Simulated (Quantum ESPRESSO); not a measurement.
Density of states of SiC (P6_3mc, 12 atoms in the cell).

```
CELL_PARAMETERS angstrom
      3.10954     0.00000     0.00000
     -1.55477     2.69294     0.00000
      0.00000     0.00000    15.25963
ATOMIC_POSITIONS crystal
  Si 0.33333 0.66667 0.83299
  Si 0.66667 0.33333 0.33299
  Si 0.66667 0.33333 0.66650
  Si 0.33333 0.66667 0.16650
  Si 0.00000 0.00000 0.49973
  Si 0.00000 0.00000 0.99973
  C  0.00000 0.00000 0.87437
  C  0.00000 0.00000 0.37437
  C  0.33333 0.66667 0.70800
  C  0.66667 0.33333 0.20800
  C  0.66667 0.33333 0.54152
  C  0.33333 0.66667 0.04152
```

Method of the run: PBE, GBRV 1.5 ultrasoft (PBE) pseudopotentials (plane waves; Quantum ESPRESSO 7.5).

SCF settings: ecutwfc = 40 Ry; ecutrho = 200 Ry; occupations = fixed; potentials = {Si: si_pbe_v1.uspp.F.UPF, C: c_pbe_v1.2.uspp.F.UPF}; K_POINTS = automatic 6 6 2 0 0 0; nbnd = 28; conv_thr = 1e-09 Ry; mixing_beta = 0.7. Keys of the DOS step: nscf.calculation = nscf; nscf.verbosity = high; nscf.occupations = tetrahedra_opt; nscf.nbnd = 36; nscf.startingwfc = random; nscf.diago_thr_init = 1e-06; nscf.diagonalization = cg; nscf.K_POINTS = automatic 9 9 3 0 0 0; dos.x.fildos = dos.dat; dos.x.Emin = -15 eV; dos.x.Emax = 30 eV; dos.x.DeltaE = 0.05 eV; dos.x.ngauss = 0; dos.x.degauss = 0.005 Ry.

The starting cell comes from a database of computed structures (which also holds hypothetical and non-ambient phases and stackings), without a prior relaxation at this level. Its lattice was rescaled by a random factor within 2.5 % of one.

Total DOS (both spins), as means of the tabulated values in each energy bin; the zero is the program's Fermi level or highest filled level, and the curve is cut to this window:

```
E (eV) | states/eV/cell
    -7.75 | ######## 2.00
    -7.25 | ############ 2.81
    -6.75 | ############## 3.39
    -6.25 | ############### 3.47
    -5.75 | ################# 4.12
    -5.25 | ####################### 5.51
    -4.75 | ####################### 5.45
    -4.25 | ########################## 6.22
    -3.75 | ############################## 7.05
    -3.25 | ########################### 6.31
    -2.75 | ############################## 7.08
    -2.25 | ################ 3.88
    -1.75 | ######## 1.88
    -1.25 | # 0.14
    -0.75 |  0.00
    -0.25 |  0.00
     0.25 |  0.00
     0.75 | ## 0.56
     1.25 | ##### 1.23
     1.75 | ######### 2.07
     2.25 | ####### 1.67
     2.75 | ################### 4.54
     3.25 | ############ 2.95
     3.75 | #################### 4.73
```

The gap on the k-mesh of the DOS step (9 9 3) is 2.12 eV.
